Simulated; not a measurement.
Electronic density of states of amorphous Si$_{24}$O$_{18}$C$_{12}$N$_{12}$H$_{6}$, density 2.25 g/cm³, on a 2×2×2 Γ-centred mesh with a Gaussian width of 0.1 eV; energies count from the Fermi level, whose place inside the gap is arbitrary. Cell and mesh are small, so fine structure isn't converged. Computed with PBE, scalar-relativistic without spin-orbit coupling (plane waves to 420 eV, PAW). Sampling: a 2×2×2 Γ-centred mesh; Fermi-Dirac width 0.02 eV; no spin polarisation.

It comes from a melt-quench run on a machine-learned potential (CHGNet), relaxed afterwards by DFT. O and N atoms were pushed apart under 1.9 Å during the dynamics, to hinder bonds among them. The hot cell started wider than the set density and was brought back towards it in steps. It is the lowest in DFT energy of 2 quenches. It is a model cell: composition and starting density were chosen by hand, and all elements were melted together. No dispersion term was used. Its density started from a set value of 2.25 and ended at 2.25 g/cm³. The quench (nominally 470 K/ps over its main leg) was far faster than any real one, so the model tends to hold more defects than a real film. A cell of this size samples the disorder only roughly. The volume was held where the preparation left it, at a PBE pressure of -0.8 GPa (tension). Stress components on the final sampling reach 3.6 GPa. On a 2×2×2 Γ-centred mesh force components of up to 0.15 eV/Å stay, since the relaxation ran on the zone centre alone.

(E - EF (eV), states/(eV atom)): (-12.00, 0.10); (-11.90, 0.21); (-11.80, 0.22); (-11.70, 0.17); (-11.60, 0.13); (-11.50, 0.14); (-11.40, 0.18); (-11.30, 0.17); (-11.20, 0.17); (-11.10, 0.20); (-11.00, 0.21); (-10.90, 0.20); (-10.80, 0.17); (-10.70, 0.16); (-10.60, 0.16); (-10.50, 0.17); (-10.40, 0.22); (-10.30, 0.22); (-10.20, 0.20); (-10.10, 0.24); (-10.00, 0.23); (-9.90, 0.21); (-9.80, 0.25); (-9.70, 0.22); (-9.60, 0.20); (-9.50, 0.23); (-9.40, 0.25); (-9.30, 0.26); (-9.20, 0.21); (-9.10, 0.20); (-9.00, 0.28); (-8.90, 0.33); (-8.80, 0.30); (-8.70, 0.25); (-8.60, 0.28); (-8.50, 0.33); (-8.40, 0.35); (-8.30, 0.38); (-8.20, 0.39); (-8.10, 0.37); (-8.00, 0.40); (-7.90, 0.36); (-7.80, 0.36); (-7.70, 0.37); (-7.60, 0.35); (-7.50, 0.35); (-7.40, 0.39); (-7.30, 0.44); (-7.20, 0.37); (-7.10, 0.30); (-7.00, 0.35); (-6.90, 0.38); (-6.80, 0.34); (-6.70, 0.32); (-6.60, 0.32); (-6.50, 0.34); (-6.40, 0.34); (-6.30, 0.35); (-6.20, 0.44); (-6.10, 0.50); (-6.00, 0.43); (-5.90, 0.41); (-5.80, 0.47); (-5.70, 0.50); (-5.60, 0.54); (-5.50, 0.57); (-5.40, 0.51); (-5.30, 0.51); (-5.20, 0.62); (-5.10, 0.65); (-5.00, 0.65); (-4.90, 0.58); (-4.80, 0.55); (-4.70, 0.55); (-4.60, 0.53); (-4.50, 0.48); (-4.40, 0.45); (-4.30, 0.39); (-4.20, 0.40); (-4.10, 0.39); (-4.00, 0.31); (-3.90, 0.28); (-3.80, 0.29); (-3.70, 0.31); (-3.60, 0.29); (-3.50, 0.33); (-3.40, 0.36); (-3.30, 0.39); (-3.20, 0.38); (-3.10, 0.28); (-3.00, 0.26); (-2.90, 0.27); (-2.80, 0.21); (-2.70, 0.20); (-2.60, 0.27); (-2.50, 0.29); (-2.40, 0.18); (-2.30, 0.07); (-2.20, 0.09); (-2.10, 0.14); (-2.00, 0.09); (-1.90, 0.13); (-1.80, 0.09); (-1.70, 0.07); (-1.60, 0.20); (-1.50, 0.26); (-1.40, 0.21); (-1.30, 0.09); (-1.20, 0.04); (-1.10, 0.10); (-1.00, 0.10); (-0.90, 0.04); (-0.80, 0.00); (-0.70, 0.00); (-0.60, 0.00); (-0.50, 0.01); (-0.40, 0.09); (-0.30, 0.13); (-0.20, 0.04); (-0.10, 0.00); (0.00, 0.00); (0.10, 0.00); (0.20, 0.04); (0.30, 0.13); (0.40, 0.11); (0.50, 0.09); (0.60, 0.12); (0.70, 0.07); (0.80, 0.11); (0.90, 0.21); (1.00, 0.17); (1.10, 0.07); (1.20, 0.06); (1.30, 0.14); (1.40, 0.15); (1.50, 0.18); (1.60, 0.16); (1.70, 0.11); (1.80, 0.08); (1.90, 0.13); (2.00, 0.13); (2.10, 0.13); (2.20, 0.09); (2.30, 0.11); (2.40, 0.18); (2.50, 0.17); (2.60, 0.17); (2.70, 0.21); (2.80, 0.25); (2.90, 0.28); (3.00, 0.32); (3.10, 0.32); (3.20, 0.28); (3.30, 0.29); (3.40, 0.30); (3.50, 0.30); (3.60, 0.29); (3.70, 0.28); (3.80, 0.28); (3.90, 0.35)

The gap on this mesh is 0.58 eV; the broadening fills part of it in the curve.
